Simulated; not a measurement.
The reference is SnSe2 in the CdI2 type structure (space group P-3m1, No. 164; a = 3.840 Å, c = 6.006 Å; layered, stacked along the Cartesian z axis).

Structures relaxed with plane-wave PAW DFT at the PBE-D3(BJ) level (unnamed code 420 eV), no spin-orbit coupling.

Base:

Simulated powder pattern, Cu Kα1, λ = 1.54056 Å (kinematic, ideal powder, no thermal factors, no anomalous dispersion; the 10 strongest lines at most, above 2 %, up to 2θ = 90°):

```csv
2θ (°),I/Imax (%),hkl
14.74,30,(001)
30.70,100,(011)
40.44,53,(102)
47.30,33,(110)
53.37,16,(103)
57.46,16,(201)
63.94,13,(022)
77.52,14,(121)
81.27,12,(114)
83.26,13,(212)
```

One thing is altered: C takes the place of Sn on all its sites; the structure is relaxed again.

After the change:

Simulated powder pattern, Cu Kα1, λ = 1.54056 Å (kinematic, ideal powder, no thermal factors, no anomalous dispersion; the 10 strongest lines at most, above 2 %, up to 2θ = 90°):

```
2θ (°)  I/Imax (%)    hkl
------  ----------  -----
14.96          7.8  (001)
30.17           33  (002)
33.72           16  (100)
37.07          100  (011)
45.87           24  (012)
58.21           26  (103)
60.32           18  (110)
68.92           18  (112)
72.96           13  (021)
88.74          8.1  (023)
```

The indices refer to each structure's own conventional cell; one index is shown for lines that coincide.

Stability against distortions was not tested. As relaxed here, CSe2 is a hypothetical phase, not in the database extracts checked. All final runs are without spin polarisation. CSe2 kept the space group P-3m1 and six Se neighbours around each C, but its cell changed shape markedly: a shrank to 3.066 Å, while c stayed close to the parent's at 5.919 Å.
